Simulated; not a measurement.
ZnGe(P,As)2: ZnAsGeP

A 16-atom cell of ZnGe(P,As)2 started in the chalcopyrite structure, site fractions P 0.500, As 0.500, short-range order +0.33 among the nearest mixed sites of the first mixed sublattice (0 is random, a negative value favours unlike neighbours), space group P-4 at the end, an ordered arrangement that its symmetry holds.

Computed with PBE (plane waves to 420 eV, PAW). Scalar-relativistic, without spin–orbit coupling; PBE gaps are too small against experiment. Its k-point mesh 4×4×2, Fermi–Dirac width 0.01 eV.

The volume per atom comes out as 21.92 Å³ and the As–Zn bonds (within 1.22 times the sum of covalent radii) is 2.461 Å on average, from 2.454 to 2.468 (8). The P–Zn bonds (within 1.22 times the sum of covalent radii) is 2.401 Å on average, from 2.393 to 2.409 (8). The As–Ge bonds (within 1.22 times the sum of covalent radii) is 2.460 Å on average, from 2.459 to 2.461 (8) and the Ge–P bonds (within 1.22 times the sum of covalent radii) is 2.377 Å on average, from 2.375 to 2.380 (8). The PBE gap over the mesh and listed points off it comes out as 0.56 eV.

```
CELL_PARAMETERS angstrom
      5.61893     0.00000     0.00000
      0.00000     5.61893     0.00000
      0.00000     0.00000    11.10829
ATOMIC_POSITIONS crystal
  Zn 0.00000 0.00000 0.98479
  Zn 0.50000 0.50000 0.51521
  Zn 0.00000 0.50000 0.25000
  Zn 0.50000 0.00000 0.75000
  Ge 0.00000 0.00000 0.50728
  Ge 0.50000 0.50000 0.99272
  Ge 0.50000 0.00000 0.25000
  Ge 0.00000 0.50000 0.75000
  P  0.24279 0.24788 0.63014
  As 0.75386 0.75275 0.11981
  P  0.74788 0.25721 0.86986
  As 0.25275 0.74614 0.38019
  As 0.24614 0.24725 0.11981
  P  0.75721 0.75212 0.63014
  As 0.74725 0.25386 0.38019
  P  0.25212 0.74279 0.86986
```
